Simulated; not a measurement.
```yaml
crystal:
  lattice:
    - [4.31236, 0.00000, 0.00000]
    - [-2.15618, 3.73461, 0.00000]
    - [0.00000, 0.00000, 32.26000]
  atoms:
    - { symbol: Te, position: [0.66667, 0.33333, 0.26375] }
    - { symbol: In, position: [0.33333, 0.66667, 0.30735] }
    - { symbol: In, position: [0.33333, 0.66667, 0.39381] }
    - { symbol: Te, position: [0.66667, 0.33333, 0.43736] }
    - { symbol: Te, position: [0.66667, 0.33333, 0.56264] }
    - { symbol: In, position: [0.00000, 0.00000, 0.60619] }
    - { symbol: In, position: [0.00000, 0.00000, 0.69265] }
    - { symbol: Te, position: [0.66667, 0.33333, 0.73624] }
```

Levels used, each named beside its values: PBE+D3(BJ) (plane waves to 420 eV, PAW); PBE+D3(BJ) with spin-orbit coupling (plane waves to 420 eV, PAW); HSE06 (plane waves to 420 eV, PAW). Geometries and values that name no level are of the first. Values not marked SOC have no spin–orbit coupling. Its k-point mesh 9×9×1, Fermi–Dirac width 0.01 eV. HSE06 ran on meshes of its own (6×6×1); its edges and gaps are taken over the mesh and over extra points off it, mostly where PBE has its edges. A dipole correction is on.

Name the layers and their stacking, and give its binding and gap.

2 layers of InTe, started at antiparallel, shifted by (1/3,2/3) (facing Te atop Te, which symmetry holds and which is mostly a maximum against sliding; InTe a predicted or substrate-bound sheet, here free).
```
Property                                                                                                      Result
---------------------------------------------------------------------  ---------------------------------------------
step of the vacuum level across the stack (top less bottom)                                                  0.00 eV
interaction energy of the frozen layers                                                                 -11.1 meV/Å²
interaction energy without the D3 term at this geometry                                                  +1.4 meV/Å²
PBE gap over the mesh and listed points off it                         1.20 eV, indirect (lowest direct gap 1.24 eV)
valence and conduction edges under the vacuum level of the lower face                               5.18 and 3.98 eV
HSE06 gap at the same geometry                                                                               1.88 eV
PBE+SOC gap at the same geometry                                                                             1.10 eV
```
